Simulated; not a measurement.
# A computed series for VN: alloy series

The parent structure is VN in the rock salt structure (space group Fm-3m, No. 225; a = 4.117 Å).

The other end (x = 1) is TaN in the rock salt structure (space group Fm-3m, No. 225): 10.77 Å³/atom, gap zero; this end may not be an ambient phase.

Ta replaces a fraction x of V; each row is one arrangement (x, atoms in the cell, starting space group or random), fully relaxed.

Level of theory: Kohn–Sham DFT with the PBE functional, run with PAW and 420 eV plane waves, no spin-orbit coupling, earlier PAW set.

Candidates:
(a) x(Ta) = 0.25, 8 atoms, R-3m
(b) x(Ta) = 0.333, 6 atoms, Immm
(c) x(Ta) = 0.333, 6 atoms, P-3m1
(d) x(Ta) = 0.667, 6 atoms, Immm
(e) x(Ta) = 0.25, 8 atoms, I4/mmm

Base values:

| Property | Value |
|---|---|
| Volume per atom | 8.72 Å³ |

Q: Order them by volume per atom, lowest first.

A: (a) x(Ta) = 0.25, 8 atoms, R-3m (9.28 Å³), (e) x(Ta) = 0.25, 8 atoms, I4/mmm (9.41 Å³), (c) x(Ta) = 0.333, 6 atoms, P-3m1 (9.46 Å³), (b) x(Ta) = 0.333, 6 atoms, Immm (9.58 Å³), (d) x(Ta) = 0.667, 6 atoms, Immm (10.23 Å³)

The magnetic state is the one reached from the starting moments; the real material's order can differ, and small cells can't hold many antiferromagnetic ones. Each cell is one ordered arrangement of few atoms, which overstates ordering effects compared with a random alloy. Stability against distortions was not tested. Starting moments died away, wholly or in part, for x(Ta) = 0.25, 8 atoms, R-3m, the base, x(Ta) = 0.333, 6 atoms, Immm and x(Ta) = 0.333, 6 atoms, P-3m1 and more; another magnetic solution may exist. Spin-polarised in the final run: (d) and (e); the other runs are not. This is not the structure that TaN has at room temperature and ambient pressure.
